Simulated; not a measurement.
# A self-consistent single point of FeSb (P3m1, 4 atoms in the cell) with the unnamed code

Method: LDA (PW92), default PAW files made with PBE (plane waves; the unnamed code).

Input as run:

Unnamed-code input:
```yaml
crystal:
  lattice:
    - [3.994736, 0.000000, 0.000000]
    - [-1.997368, 3.459542, 0.000000]
    - [0.000000, 0.000000, 4.994661]
  atoms:
    - { symbol: Fe, position: [0.000000, 0.000000, 0.010011], spin: 4.0 }
    - { symbol: Fe, position: [0.000000, 0.000000, 0.500000], spin: 4.0 }
    - { symbol: Sb, position: [0.666667, 0.333333, 0.250000] }
    - { symbol: Sb, position: [0.333333, 0.666667, 0.750000] }
basis:
  ecutwfc: 420.0 eV
kpoints:
  mp_grid:
    grid: [7, 7, 5]
hamiltonian:
  xc: lda
  pseudopotentials:
    kind: paw
magnetization:
  spin_polarized: true
scf:
  occupations:
    method: fermi_dirac
    width: 0.1 eV
output:
  forces: true
  eigenvalues: true
  stress: true
```

Log, with long lists cut:

```
WARN the atoms were moved onto the symmetric positions of the space group found under crystal.symmetry.tolerance 1.0e-5 (fractional …
WARN dft: RAYON_NUM_THREADS=1 ignored (pool sized by the plan → 1); use --threads N
Pseudopotentials: kind: paw
Pseudopotential: Fe, paw, valence charge 16
Pseudopotential: Sb, paw, valence charge 15
Crystal: 4 atoms, lattice volume = 69.026 Å³
Basis set: ecut = 420 eV, 1385 PW (Γ)
Bands: 42, of which v1, the nominal top of the filled ones, is band 31 counted from 1 (30 counted from 0)
Symmetry: 6 space group operations
Space group: P3m1 (ITA 156), of the structure as read, at distance tolerance 4.1e-5 Å
Magnetic group: BNS 156.49 (UNI 1279), of the structure as read, at distance tolerance 4.1e-5 Å
k-points: 32 of 245 (time reversal used)
PAW frozen core: Fe, regenerated for the run's functional, and the local potential with it
PAW frozen core: Sb, regenerated for the run's functional, and the local potential with it
Initial density: superposition of atomic densities (chi_scale 0.1, normalization cell)
Starting moments: Σ|m| = 8 μB on 2 of 4 sites
Initial wavefunctions: pseudopotential atomic-orbital guess
Eigensolver: davidson
Functional: x = slater, c = lda
iter 1 solved again at ethr=2.35e-3 eV; its pass at ethr=3.10e-3 eV (dr2=1.45e0 eV) is discarded
SCF iter   1: F=—  HF=-21511.174114 eV  |F-HF|=—  |Δ(HF+E_count)|=         —  Δρ=1.41e-1 (↑1.41e-1 ↓1.20e-1)  dr2=1.47e0  dr2_m=1.05e1  M=3.404 μB ∫|m|=3.904 μB  β_m=0.30  ethr=2.35e-3  ⟨swp⟩=1.1  Hψ=14468  notcnv=0
Mixer restart at iter 1: flushing history
all-band conjugate gradients solve this SCF's bands
preconditioner: auto → Kerker (q_TF=auto, 2.680 Å⁻¹)
spin=Collinear: Kerker preconditioning applied to the charge; magnetization (m = ρ↑ − ρ↓) channel mixes plain (no charge-response kernel on spin).
SCF iter   2: F=—  HF=-21510.876331 eV  |F-HF|=—  |Δ(HF+E_count)|=   2.98e-1  Δρ=9.99e-2 (↑9.32e-2 ↓9.99e-2)  dr2=1.39e0  dr2_m=5.74e0  M=3.235 μB ∫|m|=3.737 μB  β_m=0.65  ethr=2.35e-3  ⟨swp⟩=2.0  Hψ=3273  notcnv=0
SCF iter   3: F=—  HF=-21512.357230 eV  |F-HF|=—  |Δ(HF+E_count)|=    1.48e0  Δρ=5.42e-2 (↑5.42e-2 ↓1.67e-2)  dr2=8.61e-1  dr2_m=5.93e-1  M=2.303 μB ∫|m|=2.730 μB  β_m=0.59  ethr=2.25e-3  ⟨swp⟩=3.1  Hψ=5972  notcnv=0  defer=63
SCF iter   4: F=—  HF=-21511.770651 eV  |F-HF|=—  |Δ(HF+E_count)|=   5.87e-1  Δρ=7.94e-3 (↑5.97e-3 ↓7.94e-3)  dr2=2.46e-1  dr2_m=5.35e-3  M=2.202 μB ∫|m|=2.615 μB  β_m=0.69  ethr=1.39e-3  ⟨swp⟩=2.4  Hψ=5646  notcnv=0  defer=162
SCF iter   5: F=—  HF=-21511.706280 eV  |F-HF|=—  |Δ(HF+E_count)|=   6.44e-2  Δρ=1.17e-2 (↑3.25e-3 ↓1.17e-2)  dr2=1.02e-1  dr2_m=1.55e-2  M=2.200 μB ∫|m|=2.578 μB  β_m=0.84  ethr=3.97e-4  ⟨swp⟩=2.0  Hψ=3873  notcnv=0  defer=168
SCF iter   6: F=—  HF=-21511.763531 eV  |F-HF|=—  |Δ(HF+E_count)|=   5.73e-2  Δρ=8.75e-3 (↑3.13e-3 ↓8.75e-3)  dr2=7.76e-2  dr2_m=5.93e-3  M=2.277 μB ∫|m|=2.664 μB  β_m=0.92  ethr=1.65e-4  ⟨swp⟩=2.0  Hψ=3459  notcnv=0  defer=164
SCF iter   7: F=—  HF=-21511.770393 eV  |F-HF|=—  |Δ(HF+E_count)|=   6.86e-3  Δρ=1.13e-3 (↑8.01e-4 ↓1.13e-3)  dr2=4.45e-4  dr2_m=5.23e-4  M=2.348 μB ∫|m|=2.747 μB  β_m=0.96  ethr=1.25e-4  ⟨swp⟩=2.0  Hψ=3748  notcnv=0  defer=164
SCF iter   8: F=—  HF=-21511.770646 eV  |F-HF|=—  |Δ(HF+E_count)|=   2.53e-4  Δρ=4.49e-4 (↑4.49e-4 ↓2.67e-4)  dr2=3.09e-4  dr2_m=1.56e-5  M=2.364 μB ∫|m|=2.766 μB  β_m=0.83  ethr=7.18e-7  ⟨swp⟩=2.0  Hψ=4952  notcnv=0  defer=158
   [... 2 lines left out ...]
SCF iter  11: F=—  HF=-21511.770597 eV  |F-HF|=—  |Δ(HF+E_count)|=   3.48e-6  Δρ=1.41e-5 (↑1.38e-5 ↓1.41e-5)  dr2=2.49e-7  dr2_m=5.47e-8  M=2.366 μB ∫|m|=2.768 μB  β_m=0.87  ethr=1.05e-8  ⟨swp⟩=2.0  Hψ=3336  notcnv=0  defer=158
SCF iter  12: F=—  HF=-21511.770597 eV  |F-HF|=—  |Δ(HF+E_count)|=   6.80e-8  Δρ=1.55e-5 (↑6.82e-6 ↓1.55e-5)  dr2=3.08e-7  dr2_m=2.53e-8  M=2.365 μB ∫|m|=2.768 μB  β_m=0.87  ethr=4.02e-10  ⟨swp⟩=2.0  Hψ=3372  notcnv=0  defer=158
SCF iter  13: F=—  HF=-21511.770597 eV  |F-HF|=—  |Δ(HF+E_count)|=   7.78e-9  Δρ=3.25e-6 (↑1.42e-6 ↓3.25e-6)  dr2=1.93e-8  dr2_m=1.79e-9  M=2.365 μB ∫|m|=2.768 μB  β_m=0.93  ethr=4.02e-10  ⟨swp⟩=2.0  Hψ=3212  notcnv=0  defer=158
SCF iter  14: F=—  HF=-21511.770597 eV  |F-HF|=—  |Δ(HF+E_count)|=   1.24e-9  Δρ=2.38e-6 (↑1.07e-6 ↓2.38e-6)  dr2=7.11e-9  dr2_m=4.20e-10  M=2.365 μB ∫|m|=2.768 μB  β_m=0.97  ethr=3.11e-11  ⟨swp⟩=2.0  Hψ=3409  notcnv=0  defer=158
SCF iter  15: F=—  HF=-21511.770597 eV  |F-HF|=—  |Δ(HF+E_count)|=   4.66e-9  Δρ=8.92e-6 (↑3.09e-6 ↓8.92e-6)  dr2=1.25e-7  dr2_m=5.52e-9  M=2.365 μB ∫|m|=2.768 μB  β_m=0.97  ethr=1.15e-11  ⟨swp⟩=1.8  Hψ=2837  notcnv=0  defer=158
SCF iter  16: F=-21511.770597 eV  HF=-21511.770597 eV  |F-HF|=6.40e-10  |Δ(HF+E_count)|=   3.59e-9  Δρ=5.54e-7 (↑3.22e-7 ↓5.54e-7)  dr2=5.94e-10  dr2_m=1.58e-11  M=2.365 μB ∫|m|=2.768 μB  ethr=1.15e-11  ⟨swp⟩=7.3  Hψ=8861  notcnv=0
SCF 1 converged in 16 iterations: F = -21511.770597 eV  dr2 = 5.94e-10
SCF converged after 16 iterations
Magnetization: 2.3654 μB (32.1827 up, 29.8173 down)
Absolute magnetization: 2.7692 μB (∫|ρ↑−ρ↓|, with the PAW one-centre terms)
Spin contamination: 0.0633 ħ² per cell (⟨S²⟩ above its minimum at these occupations)
Per-site moments (μB) at R_I (Å): [(1.244010285047695, 1.0095231913507126), (1.2467734542904625, 1.0095231913507126), (-0.04369209308168192, 1.0721904677588854), (-0.047390368867996094, 1.0818569503255946)]
Free energy (F): -21511.770597 eV
Harris-Foulkes:  -21511.770597 eV  (|F-HF|=6.40e-10)
Internal energy: -21511.637594 eV  (E = F + TS)
E sigma→0 (E₀):  -21511.704095 eV
Entropy (-TS):   -0.133003 eV (-33.251 meV/atom)
Fermi energy:    14.952568 eV
--- Per-component energies (eV) ---
  E_band       = -710.362823
  E_kinetic    = 1130.654291
  E_local      = -7782.631760  (includes V_loc(G=0)·N_el)
  E_nonlocal   = 1182.858763
  E_hartree    = 3430.055530
  E_xc         = -512.788016
  E_vxc        = -501.700083  (∫ρ·V_xc dr)
  E_paw        = -11471.094926  (= ΣΔE_a)
  E_vpaw       = -1599.657869  (= ΣTr[D̂ρ^β])
  E_aug_tail   = 0.001650  (compensation charges beyond the density's cutoff)
  E_ewald      = -7490.613845
  E_core_change = 1.920718  (= ΣΔE_core)
  E_smearing   = -0.133003  (= −TS)
  E_closure    = 0.000000  (closes the sum)
  Σ components = -21511.770597   (vs F -21511.770597, Δ=0.00e0)
--- Forces (eV/Å), atoms counted from 1 ---
  atom   1  Fe     0.00000000    -0.00000000    -0.31355057
  atom   2  Fe     0.00000000     0.00000000     0.14526659
  atom   3  Sb     0.00000000     0.00000000     0.08655372
  atom   4  Sb     0.00000000    -0.00000000     0.08173074
  max |Σ_I F_I| component: 4.75e-7 eV/Å
--- Stress (GPa, compression-positive) ---
       -7.712814       0.000000      -0.000000
        0.000000      -7.712814       0.000000
        0.000000       0.000000      -7.418253
  P = ⅓ Tr σ = -7.6146 GPa (-76.146 kbar)
  The stress holds the Pulay correction. Without it, at fixed plane waves, as pw.x and ABINIT print it: P = -7.7130 GPa
--- Band table (eV; the first three rows and the last of 64) ---
  k-point 0 ↑: bands = ["-71.5388", "-71.5075", "-38.3319", "-38.0721", "-37.9147", "-37.9147", "-37.8865", "-37.8865", "-13.9118", "-13.9118", "-13.8888", "-13.8665", "-13.8437", "-13.8437", "-13.8275", "-13.8275", "-13.8246", "-13.8246", "2.2481", [...]
  k-point 1 ↑: bands = ["-71.5361", "-71.5103", "-38.3084", "-38.0961", "-37.9121", "-37.9121", "-37.8890", "-37.8890", "-13.9076", "-13.9076", "-13.8864", "-13.8684", "-13.8564", "-13.8564", "-13.8228", "-13.8228", "-13.8209", "-13.8209", "2.4872", [...]
  k-point 2 ↑: bands = ["-71.5294", "-71.5170", "-38.2495", "-38.1558", "-37.9059", "-37.9059", "-37.8952", "-37.8952", "-13.8952", "-13.8952", "-13.8806", "-13.8767", "-13.8767", "-13.8733", "-13.8189", "-13.8189", "-13.8170", "-13.8170", "3.1960", [...]
  k-point 31 ↓: bands = ["-70.1589", "-70.1464", "-36.7855", "-36.6862", "-36.6488", "-36.6483", "-36.6378", "-36.6373", "-13.9104", "-13.9100", "-13.9074", "-13.8800", "-13.8702", "-13.8685", "-13.8389", "-13.8358", "-13.8331", "-13.8293", [...]
```

The run converged in 16 iterations.

The starting cell comes from a database of computed structures (which also holds hypothetical and non-ambient phases and stackings), without a prior relaxation at this level. Its lattice was rescaled by up to half a per cent. One atom was moved a little off its site on purpose. Spin-orbit coupling is off. The magnetic order is the one reached from the typed start; others were not searched systematically. With a pressure of about -8 GPa the cell is away from its equilibrium volume at this level. The unnamed code's pressure includes its estimate of the finite-basis (Pulay) stress.
